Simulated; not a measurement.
The parent structure is TaN (space group P-6m2, No. 187; a = 2.950 Å, c = 2.898 Å).

(Cell as relaxed with PBE.)

Levels (PAW, earlier PAW set): PBE (420 eV, spin-orbit coupling left out); r2SCAN (500 eV, no spin-orbit coupling).

Each level relaxes its own structure.

```csv
base,PBE,r2SCAN
volume per atom,10.92 Å³,10.77 Å³
lattice parameter a,2.950 Å,2.936 Å
band gap,zero,zero
```

The change: the cell is scaled by 0.9733 in all directions, atoms relaxed at fixed cell.

```tsv
quantity	PBE	r2SCAN
energy relative to the base (free energy F)	+81 meV/atom	___
pressure (mean of the normal stresses, compression positive)	32.7 GPa	___
band gap	zero	___
```

Q: Given the PBE results, estimate those of r2SCAN.

A: 
- energy relative to the base (free energy F), r2SCAN: +85 meV/atom
- pressure (mean of the normal stresses, compression positive), r2SCAN: 34.9 GPa
- band gap, r2SCAN: zero

PBE's energy relative to the base lies 4.2 meV/atom below r2SCAN's; PBE's pressure lies 2.2 GPa below r2SCAN's; the two agree on the band gap. Neither level is exact; r2SCAN is the comparison here, not a measurement.

The mesh was chosen for an insulator and is coarse for the gapless case. With Ta present, leaving out spin-orbit coupling can change the band edges. The cells carry an imposed strain or load. Whether these cells are dynamically stable was not tested. All final runs are without spin polarisation. This is not the structure that TaN has at room temperature and ambient pressure. The zero or small gap of TaN can change with the level of theory.
